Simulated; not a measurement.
Consider a (001) superlattice of 4 unit cells of SrSnO3 and 4 of KTaO3 (both in the cubic perovskite type), in-plane lattice that of KTaO3; the cell holds Sr4O24Sn4K4Ta4 (SrSnO3 held in this type, which need not be the stable form; untilted, as the cell's symmetry holds it, where a distortion can lie lower; ending in P4mm with a mean c/a of 1.02, so no longer cubic). Offsets are the edge of KTaO3 less that of SrSnO3. The layers of SrSnO3 (SrO, SnO2) are formally neutral and those of KTaO3 (KO, TaO2) charged, so the two interfaces, SnO2/KO and TaO2/SrO, are unlike and fields can remain in the layers; one offset is given for both interfaces, and the local alignment at each can differ from it.

Levels used, each named beside its values: PBE (plane waves to 420 eV, PAW); HSE06 (plane waves to 420 eV, PAW). Geometries and values that name no level are of the first. Scalar-relativistic, without spin–orbit coupling; the runs are not spin-polarised. Its k-point mesh 9×9×1, Fermi–Dirac width 0.05 eV. HSE06 ran on meshes of its own (5×5×5); its edges and gaps are taken over the mesh and over extra points off it, mostly where PBE has its edges.

Task: Predict its period and band alignment.

Result: 
| Quantity | Result |
|---|---|
| period | 32.96 Å |
| in-plane lattice vector | 4.025 Å |
| strain of bulk SrSnO3 held on this lattice, in plane and along the normal | -2.01 %, then +1.18 % |
| slope of the mean potential energy in SrSnO3 | +3.6 MV/cm × e |
| slope of the mean potential energy in KTaO3 | -1.3 MV/cm × e |
| valence offset, KTaO3 less SrSnO3 (PBE) | -0.23 eV |
| valence offset, KTaO3 less SrSnO3 (HSE06 edges on the PBE line-up) | -0.14 eV |
| conduction offset, KTaO3 less SrSnO3 (HSE06 edges on the PBE line-up) | +0.26 eV |
| alignment (HSE06 edges on the PBE line-up) | type I (straddling) by these offsets, but not firm: the valence offset is small and the potential slopes in both materials |
